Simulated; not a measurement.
rock-salt MgO (0 0 1) on zinc-blende GaAs (0 0 1) (film strained to the substrate, started from cuts of the bulks and a machine-learned relaxation; metallic at this level, with no gap by band count; slabs As5Ga6 and Mg12O12, which can lie off the formulas)

A periodic stack without vacuum, rock-salt MgO (0 0 1) on zinc-blende GaAs (0 0 1) (film strained to the substrate, started from cuts of the bulks and a machine-learned relaxation; metallic at this level, with no gap by band count; slabs As5Ga6 and Mg12O12, which can lie off the formulas): substrate slab As5Ga6, film Mg12O12, surface cells [[1, 0], [1, 1]] and [[0, -1], [2, 1]], film strained by -4.5 and -4.5 %, outermost planes Ga/Ga and MgO/MgO as cut, which need not be the usual terminations and can put a slab off its formula.

The start was prepared with a machine-learned potential, and the result is one local minimum, with the in-plane cell held and forces under 0.04 eV/Å; the film can end far from its bulk form.

Level used for the geometry and all values: PBE (plane waves to 420 eV, PAW). No spin–orbit coupling; PBE gaps are too small against experiment. Its k-point mesh 6×6×1, Fermi–Dirac width 0.05 eV.

| Property | Result |
|---|---|
| interface area | 16.5 Å² |
| period | 30.54 Å |
| heights between the nearest atoms of the two slabs at the two interfaces | 2.21 and 2.92 Å |
| Ga–Mg contacts across the interfaces within 1.22 times the sum of covalent radii | 2, mean 3.02 Å |
| Ga–O contacts across the interfaces within 1.22 times the sum of covalent radii | 1, mean 2.24 Å |
| PBE gap of the stack on the mesh, by band count | none or nearly none, so that the stack is metallic at this level |
| spin-polarised check at this geometry | falls back to no moment |
| slope of the mean potential energy in the substrate | -2.7 MV/cm × e |
| band offsets | not given, since the film is too thin to average or its bulk reference is missing |

```
Ga6Mg12As5O12
1.0
    4.06271     0.00032     0.03030
    0.00094     4.05904    -0.17493
    0.57048    -0.33702    30.58678
As Ga Mg O
5 6 12 12
Direct
  0.85342   0.28313   0.09797
  0.81319   0.36893   0.28810
  0.33263   0.82994   0.19392
  0.75986   0.45065   0.48064
  0.29784   0.90896   0.38224
  0.84204   0.80315   0.14640
  0.36147   0.50398   0.05740
  0.80726   0.88823   0.33485
  0.32250   0.34896   0.24080
  0.05793   0.96310   0.51024
  0.26510   0.42845   0.42924
  0.93675   0.03064   0.66968
  0.43703   0.52875   0.66519
  0.45339   0.99894   0.59292
  0.95010   0.49887   0.59282
  0.90800   0.09024   0.81343
  0.40799   0.59019   0.81327
  0.42255   0.05998   0.74048
  0.92240   0.55996   0.74049
  0.87956   0.14980   0.95695
  0.37858   0.65195   0.96175
  0.39353   0.12045   0.88623
  0.89348   0.62051   0.88636
  0.43786   0.02821   0.66381
  0.93735   0.52815   0.66376
  0.95374   0.99471   0.58270
  0.45003   0.49982   0.59505
  0.40865   0.08888   0.81008
  0.90862   0.58885   0.81003
  0.92313   0.05870   0.73741
  0.42307   0.55856   0.73701
  0.37964   0.14874   0.95658
  0.87972   0.64948   0.95591
  0.89403   0.11932   0.88344
  0.39429   0.61891   0.88251
```
